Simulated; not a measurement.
# BN under a change: biaxial strain −0.60 %, plane normal [001], relaxed out of plane

Take BN (space group P6_3/mmc, No. 194; a = 2.506 Å, c = 6.615 Å; layered, stacked along the Cartesian z axis) as the base. Axes: x lies along a and z along c of the hexagonal cell.

Modification: compressive biaxial strain of 0.60 % in the plane normal to [001], as in epitaxy on a mismatched substrate; the out-of-plane cell vector and the atoms relax.

Method: PBE-D3(BJ), PAW, 420 eV (no SOC). k-mesh 15×15×5 (Γ-centred); smearing 0.05 eV (Fermi–Dirac).

The volume per atom decreases by 0.12 Å³ (9.00 Å³ → 8.88 Å³) and the space group stays P6_3/mmc (No. 194). The shortest interatomic distance shrinks by 0.009 Å to 1.438 Å and the pressure (mean of the normal stresses, compression positive) goes from zero to 4.44 GPa. The band gap rises by 0.01 eV to 4.25 eV and the gap stays indirect, K–Γ (9 % along) → M (base: k = (0.267, 1/3, 0) in the run's primitive reciprocal basis → M). Both valence-band maxima lie near K and are placed only to the nearest sampled k-point. The smallest direct gap increases by 0.046 eV to 4.68 eV and the width of the top valence band goes up by 0.23 eV (3.22 eV → 3.45 eV). The out-of-plane strain comes out as -0.09 %.

Whether these cells are dynamically stable was not tested.
